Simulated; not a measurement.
W on a Ta site (surface) in a 3x3 cell of the 1x1 (110) surface of bcc Ta

Method: PBE (plane waves to 420 eV, PAW).

Slab: 36 atoms, 6.8 Å thick at the start (thin: gaps and levels are the slab's own); k 4x4x1, smearing 0.1 eV, dipole-corrected; 9 atoms held, the rest relaxed; symmetry of the start imposed; no spin, no spin-orbit, no U.

| Property | Value |
|---|---|
| formation energy against bcc Ta, bcc W | 3.1 kcal/mol |
| work function of the top face | 4.74 eV |
| change of the work function | -0.022 eV |
| change of the step from the bottom to the top vacuum level, against the clean slab | -0.019 eV |
| energy released by relaxation | 0.12 eV |
| largest move of an atom from the clean slab's sites (the W atom, inward) | 0.09 Å |
